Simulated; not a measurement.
Cell and atoms of amorphous Hf30O62 on silicon (001): Atoms 1 to 64 are the crystal's; the lateral cell is the crystal's, and c was relaxed.

```
Hf15O31Si32
1.0
   10.94000     0.00000     0.00000
    0.00000    10.94000     0.00000
    0.00000     0.00000    21.73880
Si Hf O
64 30 62
Direct
  0.94633   0.08576   0.01202
  0.21407   0.28214   0.01847
  0.01164   0.49709   0.02108
  0.24159   0.75107   0.99476
  0.50953   0.98262   0.02200
  0.78564   0.22984   0.02459
  0.45983   0.55947   0.00667
  0.72327   0.77579   0.01911
  0.10171   0.15138   0.07885
  0.36164   0.40548   0.06636
  0.12289   0.64800   0.07287
  0.34880   0.88908   0.07524
  0.61591   0.14004   0.07153
  0.86918   0.38982   0.08015
  0.60992   0.63005   0.07287
  0.86093   0.90692   0.06641
  0.98901   0.26876   0.14591
  0.23240   0.02314   0.13751
  0.98634   0.77627   0.12790
  0.24051   0.51611   0.13605
  0.48443   0.27430   0.12819
  0.73676   0.01678   0.13682
  0.48579   0.76142   0.13318
  0.73960   0.51838   0.13766
  0.11958   0.39439   0.20057
  0.36047   0.15388   0.19526
  0.10616   0.89228   0.19670
  0.36758   0.63741   0.19798
  0.61161   0.38869   0.19572
  0.86240   0.13779   0.20218
  0.61052   0.88731   0.19542
  0.86561   0.65442   0.19494
  0.98360   0.00788   0.26595
  0.23786   0.26874   0.26558
  0.99388   0.52579   0.25431
  0.23462   0.76388   0.25500
  0.48500   0.01830   0.25280
  0.73678   0.26811   0.25940
  0.49190   0.51266   0.26169
  0.73777   0.77210   0.26235
  0.10777   0.13759   0.32648
  0.36721   0.39239   0.32656
  0.12181   0.63585   0.32039
  0.35186   0.89812   0.31312
  0.61829   0.12807   0.31569
  0.86511   0.40518   0.31278
  0.62007   0.63746   0.32384
  0.85942   0.88605   0.33384
  0.97208   0.27242   0.37693
  0.23122   0.00420   0.38859
  0.99300   0.73997   0.38770
  0.24388   0.51855   0.39091
  0.48977   0.24755   0.37514
  0.73372   0.02643   0.39375
  0.48149   0.77510   0.37156
  0.76607   0.52985   0.38573
  0.08564   0.40445   0.43804
  0.39990   0.09505   0.43382
  0.15470   0.82597   0.44108
  0.34133   0.69457   0.44171
  0.66047   0.35258   0.41002
  0.81645   0.20765   0.44511
  0.55129   0.93394   0.43297
  0.97143   0.58626   0.46536
  0.18808   0.21822   0.86956
  0.45396   0.75597   0.56796
  0.83538   0.16789   0.88492
  0.19291   0.62671   0.53115
  0.97236   0.78980   0.58266
  0.31905   0.42160   0.78828
  0.79365   0.08127   0.72634
  0.61366   0.36855   0.89737
  0.78233   0.45489   0.51605
  0.68602   0.95408   0.56171
  0.52242   0.22051   0.77269
  0.06094   0.09611   0.66156
  0.05896   0.45064   0.63482
  0.69811   0.64572   0.64766
  0.85279   0.62483   0.87749
  0.97856   0.35552   0.79155
  0.54296   0.26667   0.52890
  0.46460   0.78855   0.92589
  0.31278   0.99635   0.78995
  0.93445   0.88332   0.93717
  0.89820   0.80706   0.75725
  0.13722   0.51543   0.90049
  0.23076   0.67377   0.74175
  0.38203   0.46658   0.64901
  0.24339   0.25059   0.55991
  0.77850   0.34390   0.65970
  0.57380   0.89998   0.69935
  0.26080   0.92032   0.64212
  0.59636   0.59032   0.78787
  0.26022   0.97230   0.93916
  0.31868   0.84021   0.72972
  0.22525   0.57919   0.81860
  0.41226   0.31860   0.59203
  0.05863   0.62645   0.60414
  0.06319   0.91493   0.63051
  0.50406   0.40044   0.81963
  0.68990   0.49236   0.70204
  0.68956   0.01343   0.65197
  0.13517   0.31334   0.49614
  0.94160   0.42031   0.70800
  0.40685   0.32814   0.71592
  0.95290   0.98831   0.73125
  0.20410   0.04508   0.71641
  0.35074   0.18137   0.81772
  0.12029   0.39719   0.98603
  0.60225   0.41564   0.48088
  0.66712   0.23096   0.71552
  0.15159   0.31382   0.78238
  0.27789   0.74751   0.60276
  0.11372   0.81548   0.51800
  0.88916   0.17943   0.66071
  0.52881   0.68297   0.85833
  0.43781   0.92352   0.62189
  0.90318   0.40837   0.59029
  0.71926   0.49214   0.85911
  0.86031   0.21015   0.79241
  0.55981   0.86350   0.50513
  0.77812   0.67345   0.79324
  0.44701   0.99469   0.95095
  0.23425   0.46596   0.58133
  0.95061   0.77869   0.85524
  0.48517   0.03526   0.75145
  0.83788   0.99332   0.88230
  0.24256   0.17942   0.95817
  0.96740   0.55177   0.95127
  0.73896   0.60146   0.56338
  0.41566   0.56399   0.74139
  0.58829   0.72326   0.72224
  0.06664   0.73693   0.74099
  0.62160   0.80332   0.61379
  0.20945   0.07658   0.59470
  0.17577   0.03481   0.85726
  0.79638   0.74128   0.95069
  0.85402   0.74462   0.66706
  0.74815   0.27918   0.94968
  0.84886   0.89361   0.54378
  0.37401   0.17085   0.50226
  0.21502   0.65083   0.93663
  0.62301   0.11082   0.53502
  0.49401   0.59527   0.61335
  0.60125   0.86183   0.99037
  0.00579   0.26033   0.87932
  0.64126   0.20296   0.84788
  0.72534   0.91997   0.75786
  0.67356   0.34247   0.58704
  0.11852   0.86136   0.96388
  0.52419   0.45729   0.95735
  0.35131   0.88185   0.86350
  0.98574   0.51228   0.83760
  0.26860   0.38683   0.88180
  0.21452   0.50593   0.69789
  0.12208   0.27274   0.63571
```

Calculation: PBE, scalar-relativistic without spin-orbit coupling (plane waves to 420 eV, PAW).

The film was packed at random, melted and quenched on the CHGNet potential while the crystal's atoms were held, annealed with the faces free, and all was then relaxed with DFT. O atoms were pushed apart under 1.9 Å during the dynamics, to hinder bonds among them. The hot cell started wider than the set density and was brought back towards it in steps. It is the lowest in DFT energy of 8 quenches. It is a model cell: composition and starting density were chosen by hand. No dispersion term was used.

Neighbours within Si-Si 2.60 Å, Si-Hf 2.89 Å, Si-O 2.12 Å, Hf-Hf 3.34 Å, Hf-O 2.58 Å, O-O 1.58 Å count as bonded. Two cations that share two anions don't count as bonded, nor two that share one unless they lie closer than Si-Si 2.38 Å, Si-Hf 2.81 Å, Hf-Hf 3.25 Å.

### Question
Which bonds join crystal and film, and how many per nm² of interface (two interfaces a cell)?

### Answer
Si-O: 17 (7.1 per nm²), Si-Hf: 5 (2.1 per nm²).

### Question
Give the coordination and bond lengths of the film's atoms.

### Answer

The mean coordination of Hf by anions comes out as 5.50 (4 with 4, 9 with 5, 15 with 6, 2 with 7); 5 close contacts or bonds to cations besides and the mean coordination of O is 2.94 (9 with 2, 48 with 3, 5 with 4). The mean Hf-O bond is 2.118 Å (spread 0.107 Å, 165 counted) and the bond angle at Hf comes out as mean 103.3°, spread 28.3°. The bond angle at O is mean 116.4°, spread 21.7°.

### Question
How many Si atoms have 0, 1, 2, 3 and 4 or more oxygen neighbours?

### Answer
0: 52, 1: 7, 2: 5.
